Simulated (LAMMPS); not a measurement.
Consider HfO2 (fluorite) with 8 % of Hf sites Ca, with oxygen vacancies for neutrality, 748 atoms, at 1200 K and 0 GPa, heated as the crystal in molecular dynamics.

All values are model results, not measurements: classical MD, Buckingham potential of Lewis and Catlow, J. Phys. C 18, 1149 (1985), first set, used with rigid ions (no shells), PPPM sums, short-range terms cut at 10 Å, modified for these runs by an r^-4 repulsive force inside the short-range force's maximum, run in LAMMPS.

```
Quantity                                                                                                                                   Result
------------------------------------------------------------  -----------------------------------------------------------------------------------
state found                                                                                  slow or partial motion within 100 ps, no clear phase
density                                                                                                                       9.583 ± 0.002 g/cm³
volume per atom                                                                                                            11.768 ± 0.002 Å³/atom
enthalpy per atom                                                                                                       -35.5949 ± 0.0010 eV/atom
first peak of g(r), Hf-O                                                                                                       2.15 Å, height 6.3
coordination number of Hf by O                                                                                           7.72 (counted to 3.34 Å)
coordination number of O by Hf                                                                                           3.70 (counted to 3.34 Å)
first peak of g(r), Ca-O                                                                                                       2.40 Å, height 4.0
coordination number of Ca by O                                                                                           7.34 (counted to 3.26 Å)
coordination number of O by Ca                                                                                           0.30 (counted to 3.26 Å)
first peak of g(r), O-O                                                                                                        2.57 Å, height 3.4
coordination number of O by O                                                                                            6.11 (counted to 3.10 Å)
most common O-Hf-O angle                                       at the 3° bin centred on 70.5°, after smoothing over three bins (mean of all 102°)
most common Hf-O-Hf angle                                     at the 3° bin centred on 109.5°, after smoothing over three bins (mean of all 110°)
most common Hf-O-O angle                                        at the 3° bin centred on 52.5°, after smoothing over three bins (mean of all 90°)
mean frequency of the vibrational (phonon) density of states                                                                             12.4 THz
cost                                                                                                               around 40 core-minutes (rough)
```

Potential: Lewis and Catlow, J. Phys. C 18, 1149 (1985), first set; O-O C6 of 27.879 eV Å6 from the Catlow library, as the file leaves it open.

Caution: the potential ionic pair potential lewis1985a is fitted to static crystal properties with a polarisable anion, which is rigid here. Caution: the random arrangement on this lattice is imposed, and need not be a phase that exists in equilibrium.

States go by the mean squared displacement: a species diffuses where it passes 1.5 Å², still rises and gives D over 1e-6 cm²/s; a crystal has left its structure where atoms lie 0.35 Å off their sites on average or a cubic box changes its shape by 3 %, or the axial ratios of another lie 8 % off the starting cell's, which the potential's own relaxation can also do.

The ± values are statistical; the model's systematic error is not in them.

The structure factor below is transformed from g(r) out to about 10 Å only. This cut broadens and lowers the crystal's sharp Bragg peaks and can give slightly negative values, which are artefacts.

```tsv
q (1/Å)	number structure factor
0.6800	0.042
0.8800	0.002
1.080	0.043
1.280	0.051
1.480	-0.010
1.680	0.134
1.880	0.508
2.080	0.750
2.280	0.746
2.480	0.602
2.680	0.303
2.880	0.221
3.080	1.00
3.280	2.22
3.480	2.55
3.680	1.77
3.880	0.956
4.080	0.690
4.280	0.603
4.480	0.535
4.680	0.695
4.880	0.951
5.080	0.960
5.280	0.758
5.480	0.713
5.680	1.03
5.880	1.45
6.080	1.52
6.280	1.15
6.480	0.809
6.680	0.811
6.880	0.970
7.080	1.01
7.280	0.988
7.480	1.07
7.680	1.13
7.880	1.04
8.080	0.866
8.280	0.792
8.480	0.825
8.680	0.911
8.880	1.06
9.080	1.21
9.280	1.21
9.480	1.05
9.680	0.910
9.880	0.907
10.08	0.985
10.28	1.05
10.48	1.06
10.68	1.02
10.88	0.981
11.08	0.958
11.28	0.944
11.48	0.933
11.68	0.936
11.88	0.961
```
